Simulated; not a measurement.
```
CELL_PARAMETERS angstrom
      9.89743    -0.02371    -0.87008
     -0.00967     4.60820     0.00104
      0.49218    -0.00123     5.59685
ATOMIC_POSITIONS crystal
  Ti 0.12497 0.50002 0.66778
  Ti 0.62495 0.49995 0.67919
  Ti 0.37855 0.50368 0.32305
  Ti 0.87147 0.49642 0.32305
  Ti 0.37951 0.00345 0.81622
  Ti 0.87041 0.99671 0.81619
  Sn 0.12501 0.99998 0.16498
  Ti 0.62504 0.99998 0.18310
  O  0.03689 0.23320 0.87789
  O  0.54118 0.22788 0.88040
  O  0.46165 0.77052 0.12124
  O  0.94973 0.76550 0.11595
  O  0.46198 0.72606 0.62182
  O  0.96019 0.73539 0.61987
  O  0.03449 0.28444 0.39222
  O  0.54218 0.26900 0.38395
  O  0.21313 0.76677 0.87791
  O  0.70881 0.77220 0.88039
  O  0.30029 0.23436 0.11595
  O  0.78840 0.22942 0.12116
  O  0.28980 0.26462 0.61988
  O  0.78800 0.27394 0.62176
  O  0.21551 0.71549 0.39217
  O  0.70788 0.73101 0.38388
```

Methods: PBE (plane waves to 420 eV, PAW); HSE06 (plane waves to 420 eV, PAW). Geometries and values that name no level are of the first. No spin–orbit coupling; the runs are not spin-polarised. Its k-point mesh 2×4×4, Fermi–Dirac width 0.01 eV. HSE06 ran on meshes of its own (2×3×3); its edges and gaps are taken over the mesh and over extra points off it, mostly where PBE has its edges.

### Question
Give the composition and order of this alloy cell, and its volume, bond lengths and gap.

### Answer
A 24-atom cell of (Ti,Sn)O2 started in the monoclinic (baddeleyite) structure, site fractions Ti 0.875, Sn 0.125, short-range order -0.14 among the nearest mixed sites of the first mixed sublattice (0 is random, a negative value favours unlike neighbours), space group P2 at the end, its cell sheared by up to 10° against the end member's.
```
Property                                                                                                                                                                                                                             Value
--------------------------------------------------------  --------------------------------------------------------------------------------------------------------------------------------------------------------------------------------
volume per atom                                                                                                                                                                                                                   10.72 Å³
O–Ti bonds (within 1.22 times the sum of covalent radii)                                                                                                                                      1.995 Å on average, from 1.863 to 2.183 (42)
O–Sn bonds (within 1.22 times the sum of covalent radii)                                                                                                                                       2.078 Å on average, from 2.041 to 2.129 (6)
check of the structure type                               not passed: over a tenth of the atoms count other neighbours than the ideal type within 1.2 times their shortest bond (scaled by covalent radii), so no mixing enthalpy is given
PBE gap over the mesh and listed points off it                                                                                                                                                                                     2.43 eV
HSE06 gap (2×3×3 mesh)                                                                                                                                                                                                             3.96 eV
```
